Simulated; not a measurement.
Starting geometry of a relaxation of a model of amorphous Al24Ba4O40, as a machine-learned potential (CHGNet) left it. It is a model cell: composition and starting density were chosen by hand, and all elements were melted together.

```yaml
crystal:
  lattice:
    - [9.53938, 0.00000, 0.00000]
    - [0.00000, 9.53938, 0.00000]
    - [0.00000, 0.00000, 9.53938]
  atoms:
    - { symbol: Al, position: [0.25903, 0.71388, 0.96475] }
    - { symbol: Al, position: [0.06770, 0.91114, 0.83824] }
    - { symbol: Al, position: [0.41038, 0.79936, 0.47387] }
    - { symbol: Al, position: [0.19148, 0.66013, 0.62816] }
    - { symbol: Al, position: [0.14944, 0.29325, 0.57930] }
    - { symbol: Al, position: [0.64406, 0.64093, 0.45267] }
    - { symbol: Al, position: [0.96358, 0.72303, 0.41618] }
    - { symbol: Al, position: [0.67962, 0.85291, 0.26050] }
    - { symbol: Al, position: [0.88895, 0.42836, 0.42375] }
    - { symbol: Al, position: [0.33110, 0.16127, 0.36572] }
    - { symbol: Al, position: [0.81050, 0.36769, 0.67998] }
    - { symbol: Al, position: [0.47590, 0.42056, 0.25840] }
    - { symbol: Al, position: [0.19366, 0.59594, 0.28238] }
    - { symbol: Al, position: [0.13911, 0.45454, 0.81306] }
    - { symbol: Al, position: [0.15258, 0.97760, 0.49261] }
    - { symbol: Al, position: [0.67825, 0.19146, 0.26196] }
    - { symbol: Al, position: [0.98913, 0.22182, 0.89329] }
    - { symbol: Al, position: [0.21560, 0.32602, 0.10580] }
    - { symbol: Al, position: [0.66967, 0.16953, 0.91883] }
    - { symbol: Al, position: [0.87060, 0.65259, 0.72675] }
    - { symbol: Al, position: [0.46278, 0.44716, 0.92219] }
    - { symbol: Al, position: [0.50867, 0.67713, 0.74579] }
    - { symbol: Al, position: [0.50502, 0.37133, 0.57806] }
    - { symbol: Al, position: [0.74058, 0.84416, 0.91139] }
    - { symbol: Ba, position: [0.98753, 0.06636, 0.19003] }
    - { symbol: Ba, position: [0.80259, 0.02973, 0.59849] }
    - { symbol: Ba, position: [0.82277, 0.52329, 0.07568] }
    - { symbol: Ba, position: [0.37332, 0.06133, 0.77666] }
    - { symbol: O, position: [0.14098, 0.15891, 0.44258] }
    - { symbol: O, position: [0.72774, 0.16508, 0.08935] }
    - { symbol: O, position: [0.51758, 0.26445, 0.88748] }
    - { symbol: O, position: [0.00196, 0.70149, 0.59557] }
    - { symbol: O, position: [0.98386, 0.04608, 0.92888] }
    - { symbol: O, position: [0.91144, 0.80748, 0.83301] }
    - { symbol: O, position: [0.50190, 0.23660, 0.30377] }
    - { symbol: O, position: [0.03535, 0.32037, 0.04656] }
    - { symbol: O, position: [0.25242, 0.68780, 0.43354] }
    - { symbol: O, position: [0.78743, 0.72606, 0.35841] }
    - { symbol: O, position: [0.78559, 0.53534, 0.55593] }
    - { symbol: O, position: [0.74149, 0.82170, 0.09154] }
    - { symbol: O, position: [0.79175, 0.33708, 0.30154] }
    - { symbol: O, position: [0.18543, 0.47221, 0.62501] }
    - { symbol: O, position: [0.54932, 0.46101, 0.09650] }
    - { symbol: O, position: [0.12326, 0.26212, 0.76970] }
    - { symbol: O, position: [0.81696, 0.24498, 0.82456] }
    - { symbol: O, position: [0.92364, 0.48588, 0.79688] }
    - { symbol: O, position: [0.52837, 0.76574, 0.32582] }
    - { symbol: O, position: [0.71694, 0.02101, 0.33387] }
    - { symbol: O, position: [0.69393, 0.68437, 0.81629] }
    - { symbol: O, position: [0.66267, 0.27689, 0.60223] }
    - { symbol: O, position: [0.57984, 0.75760, 0.58109] }
    - { symbol: O, position: [0.22606, 0.89232, 0.93029] }
    - { symbol: O, position: [0.35379, 0.26202, 0.54215] }
    - { symbol: O, position: [0.17523, 0.67579, 0.12340] }
    - { symbol: O, position: [0.53030, 0.49160, 0.42532] }
    - { symbol: O, position: [0.03218, 0.88881, 0.38619] }
    - { symbol: O, position: [0.65382, 0.99461, 0.84538] }
    - { symbol: O, position: [0.25556, 0.16629, 0.18842] }
    - { symbol: O, position: [0.28582, 0.43709, 0.24844] }
    - { symbol: O, position: [0.27651, 0.40998, 0.94892] }
    - { symbol: O, position: [0.33823, 0.97633, 0.44701] }
    - { symbol: O, position: [0.10438, 0.97305, 0.66702] }
    - { symbol: O, position: [0.95009, 0.31458, 0.55539] }
    - { symbol: O, position: [0.49061, 0.48927, 0.72285] }
    - { symbol: O, position: [0.43149, 0.65354, 0.92012] }
    - { symbol: O, position: [0.15482, 0.64113, 0.82395] }
    - { symbol: O, position: [0.34548, 0.76788, 0.66129] }
    - { symbol: O, position: [0.01043, 0.55263, 0.34103] }
```

Level of theory: PBE, scalar-relativistic without spin-orbit coupling (plane waves to 420 eV, PAW). Sampling: the zone centre alone; Fermi-Dirac width 0.02 eV; no spin polarisation. The cell may change its volume and shape.

Bonds are counted up to Al-Al 2.66 Å, Al-Ba 3.70 Å, Al-O 2.32 Å, Ba-Ba 4.73 Å, Ba-O 3.37 Å, O-O 1.58 Å. Two cations that share two anions don't count as bonded, nor two that share one unless they lie closer than Al-Al 2.59 Å, Al-Ba 3.60 Å, Ba-Ba 4.60 Å.

### Question
What does the relaxation do?

### Answer
The energy falls by 2 meV/atom in 8 steps, and the largest force component goes from 0.32 to 0.007 eV/Å. The run converged. The volume changes by +0.5 %, to 872.2 Å³. Stress components of up to 0.1 GPa stay. Mean coordination at one set of cut-offs (metal atoms count anions alone where O, N, F or Cl are present): Al 4.42 to 4.42, Ba 8.25 to 7.75, O 3.48 to 3.42.

### Question
Which 12 atoms move most, and how (Å, apart from the cell's own change and a common shift)?

### Answer

```json
[
 {"atom": "O33", "dx": "0.10", "dy": "0.01", "dz": "0.09"},
 {"atom": "O45", "dx": "0.04", "dy": "-0.09", "dz": "-0.08"},
 {"atom": "Ba26", "dx": "-0.08", "dy": "0.02", "dz": "-0.04"},
 {"atom": "O48", "dx": "-0.08", "dy": "0.02", "dz": "-0.02"},
 {"atom": "O52", "dx": "0.05", "dy": "-0.05", "dz": "-0.04"},
 {"atom": "O58", "dx": "-0.04", "dy": "0.06", "dz": "0.02"},
 {"atom": "O36", "dx": "0.00", "dy": "0.04", "dz": "-0.05"},
 {"atom": "O56", "dx": "-0.04", "dy": "0.03", "dz": "0.04"},
 {"atom": "Ba25", "dx": "0.01", "dy": "0.02", "dz": "0.06"},
 {"atom": "O37", "dx": "-0.06", "dy": "0.02", "dz": "0.00"},
 {"atom": "O30", "dx": "0.05", "dy": "0.00", "dz": "-0.02"},
 {"atom": "O66", "dx": "-0.01", "dy": "-0.05", "dz": "0.01"}
]
```
